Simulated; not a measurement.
The reference is Li in the bcc (W type) structure (space group Im-3m, No. 229; a = 3.4352 Å; relaxed with 0.1 eV smearing). Axes: x, y, z lie along the cube axes.

The values are results of PBE (PAW; 420 eV plane waves; no spin-orbit coupling), not measurements.

One thing is altered: every lattice vector is shortened by 2.50 %; the atoms relax in the strained cell.

### Question
Predict the stress tensor and what it implies for the stiffness.

### Answer
Stress of the strained cell less that of the base (GPa, compression positive):
```
    1.2     0.0     0.0
    0.0     1.2     0.0
    0.0     0.0     1.2
```

Then B = −ΔP/(ΔV/V₀) with ΔV/V₀ = -0.0731 gives secant stiffness values (nonlinear terms included at this strain): B ≈ 16 GPa.

As a check, the harmonic strain energy −½ V₀ Δσ:ε is 5.7 meV/atom; the computed energy rise is 5.3 meV/atom.

Stability against distortions was not tested.
